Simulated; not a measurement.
Consider a 56-atom cell of Zn(Ga,Al)2O4 started in the spinel structure, site fractions Ga 0.125, Al 0.875, short-range order +0.05 in the first shell of the mixed sites (0 is random, a negative value favours unlike neighbours), space group Cmm2 at the end, an ordered arrangement that its symmetry holds. Its start:

```yaml
crystal:
  lattice:
    - [0.00000, -0.00705, 8.19761]
    - [8.19741, 0.00000, 0.00000]
    - [0.00000, 8.19761, -0.00705]
  atoms:
    - { symbol: Zn, position: [0.75000, 0.74743, 0.75000] }
    - { symbol: Zn, position: [0.75000, 0.25030, 0.25000] }
    - { symbol: Zn, position: [0.25000, 0.25230, 0.75000] }
    - { symbol: Zn, position: [0.25000, 0.74743, 0.25000] }
    - { symbol: Zn, position: [0.49746, 0.49864, 0.50254] }
    - { symbol: Zn, position: [0.49874, 0.00236, 0.99874] }
    - { symbol: Zn, position: [0.00126, 0.00237, 0.50126] }
    - { symbol: Zn, position: [0.00254, 0.49864, 0.99746] }
    - { symbol: Al, position: [0.37300, 0.12690, 0.37651] }
    - { symbol: Al, position: [0.37523, 0.62549, 0.87523] }
    - { symbol: Al, position: [0.87540, 0.62086, 0.37540] }
    - { symbol: Al, position: [0.87651, 0.12690, 0.87300] }
    - { symbol: Al, position: [0.12481, 0.37500, 0.37485] }
    - { symbol: Al, position: [0.12700, 0.87690, 0.87300] }
    - { symbol: Ga, position: [0.62268, 0.87299, 0.37732] }
    - { symbol: Al, position: [0.62515, 0.37500, 0.87519] }
    - { symbol: Al, position: [0.37519, 0.37500, 0.12515] }
    - { symbol: Al, position: [0.37300, 0.87690, 0.62700] }
    - { symbol: Ga, position: [0.87732, 0.87299, 0.12268] }
    - { symbol: Al, position: [0.87485, 0.37500, 0.62481] }
    - { symbol: Al, position: [0.12700, 0.12690, 0.12349] }
    - { symbol: Al, position: [0.12477, 0.62549, 0.62477] }
    - { symbol: Al, position: [0.62460, 0.62086, 0.12460] }
    - { symbol: Al, position: [0.62349, 0.12690, 0.62700] }
    - { symbol: O, position: [0.35897, 0.36104, 0.36090] }
    - { symbol: O, position: [0.36035, 0.86081, 0.86035] }
    - { symbol: O, position: [0.86592, 0.85530, 0.36592] }
    - { symbol: O, position: [0.86090, 0.36104, 0.85897] }
    - { symbol: O, position: [0.60724, 0.89192, 0.61927] }
    - { symbol: O, position: [0.60952, 0.38763, 0.10952] }
    - { symbol: O, position: [0.11039, 0.39051, 0.61039] }
    - { symbol: O, position: [0.11927, 0.89192, 0.10724] }
    - { symbol: O, position: [0.36001, 0.64056, 0.63999] }
    - { symbol: O, position: [0.36135, 0.14069, 0.14054] }
    - { symbol: O, position: [0.85946, 0.14069, 0.63865] }
    - { symbol: O, position: [0.85951, 0.63034, 0.14049] }
    - { symbol: O, position: [0.61054, 0.60924, 0.88968] }
    - { symbol: O, position: [0.60805, 0.11713, 0.39195] }
    - { symbol: O, position: [0.11138, 0.11219, 0.88862] }
    - { symbol: O, position: [0.11032, 0.60924, 0.38946] }
    - { symbol: O, position: [0.63910, 0.36104, 0.64103] }
    - { symbol: O, position: [0.63408, 0.85530, 0.13408] }
    - { symbol: O, position: [0.13965, 0.86081, 0.63965] }
    - { symbol: O, position: [0.14103, 0.36104, 0.13910] }
    - { symbol: O, position: [0.89276, 0.89192, 0.88073] }
    - { symbol: O, position: [0.89048, 0.38763, 0.39048] }
    - { symbol: O, position: [0.38961, 0.39051, 0.88961] }
    - { symbol: O, position: [0.38073, 0.89192, 0.39276] }
    - { symbol: O, position: [0.64049, 0.63034, 0.35951] }
    - { symbol: O, position: [0.64054, 0.14069, 0.86135] }
    - { symbol: O, position: [0.13865, 0.14069, 0.35946] }
    - { symbol: O, position: [0.13999, 0.64056, 0.86001] }
    - { symbol: O, position: [0.88946, 0.60924, 0.61032] }
    - { symbol: O, position: [0.89195, 0.11713, 0.10805] }
    - { symbol: O, position: [0.38862, 0.11219, 0.61138] }
    - { symbol: O, position: [0.38968, 0.60924, 0.11054] }
```

These are PBE (plane waves to 420 eV, PAW) values and carry that method's errors. No spin–orbit coupling; PBE gaps are too small against experiment. Its k-point mesh 3×3×3, Fermi–Dirac width 0.01 eV.

### Question
Predict the alloy's volume, bond lengths and gap.

### Answer
The volume per atom is 9.87 Å³, the Al–O bonds comes out as 1.935 Å on average, from 1.924 to 1.947 (84) and the O–Zn bonds is 1.976 Å on average, from 1.972 to 1.977 (32). The Ga–O bonds is 2.005 Å on average, from 2.000 to 2.014 (12) and the PBE gap over the mesh and listed points off it is 3.62 eV.
